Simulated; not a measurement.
**O2 on monolayer 1H WS2, one in a 3x3 cell, started at the site 'top S'**

Host crystal: monolayer 1H WS2, with a band gap (PBE, scalar-relativistic without spin-orbit coupling).

Method: PBE with D3(BJ) dispersion (plane waves to 420 eV, PAW).

Slab: 29 atoms; k 2x2x1, smearing 0.01 eV, dipole-corrected; 1 atoms held, the rest relaxed; no symmetry held; spin-polarised from one start with parallel moments (other orders not tried), ending with about 2.0 μB a cell; orders that need a larger cell were not tried, no spin-orbit, no U. At the end no host atom lies within bonding distance. In D3-corrected PBE it is, or lies within 0.03 eV of, the lowest of the starts that converged.

```json
{
  "adsorption energy against O2(g)": "-0.097 eV",
  "change_of_the_step_from_the_bottom_to_the_top_vacuum_level_against_the_clean_slab": "-0.012 eV",
  "energy_released_by_relaxation": "1.03 eV",
  "height of the binding atom over the mean of the host atoms within 0.3 Å of the top one": "3.482 Å",
  "magnetic_moment_of_the_cell": "2.00 μB",
  "nearest_host_atoms_of_the_binding_atom": "S at 3.55 Å, S at 4.31 Å, S at 4.52 Å",
  "largest_move_of_a_host_atom": "0.01 Å",
  "note": "in the relaxation the adsorbate left its starting site by 0.6 Å",
  "cost": "around 40 core-minutes (rough)"
}
```

A negative adsorption energy means that the adsorbate is more stable on the surface than in its reference.
